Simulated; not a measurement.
The reference is ZnSe in the zinc blende structure (space group F-43m, No. 216; a = 5.733 Å).

(Cell as relaxed with PBE.)

Levels (PAW): PBE (420 eV, no SOC); r2SCAN (500 eV, no spin-orbit coupling).

Each level relaxes its own structure.

| base | PBE | r2SCAN |
|---|---|---|
| volume per atom | 23.55 Å³ | 22.73 Å³ |
| lattice parameter a | 5.733 Å | 5.665 Å |
| band gap | 1.15 eV | 1.87 eV |

Now apply this change: an isotropic linear strain of −1.54 %, atoms relaxed at fixed cell.

| quantity | PBE | r2SCAN |
|---|---|---|
| valley order (the lowest conduction-band minima on the path, energy above the VBM, named in the base's zone) | Γ 1.34 eV; L along ⟨111⟩ 2.57 eV | Γ 2.07 eV; L along ⟨111⟩ 3.14 eV; X along ⟨100⟩ 3.23 eV |
| mean gap deformation potential ΔEg/Δln V | -4.0 eV | -4.4 eV |
| hole mass (degenerate bands, along [100]) | 0.10, 0.59, 0.59 mₑ (at Γ) | 0.14, 0.56, 0.56 mₑ (at Γ) |
| pressure | 2.93 GPa | 3.37 GPa |

Both levels put the Γ valley lowest and L next; PBE's mean gap deformation potential ΔEg/Δln V lies 0.4 eV above r2SCAN's; PBE's pressure lies 0.44 GPa below r2SCAN's. Neither level is exact; r2SCAN is the comparison here, not a measurement.

Masses are band curvatures over ±0.01 Å⁻¹ around the edge. Stability against distortions was not tested.
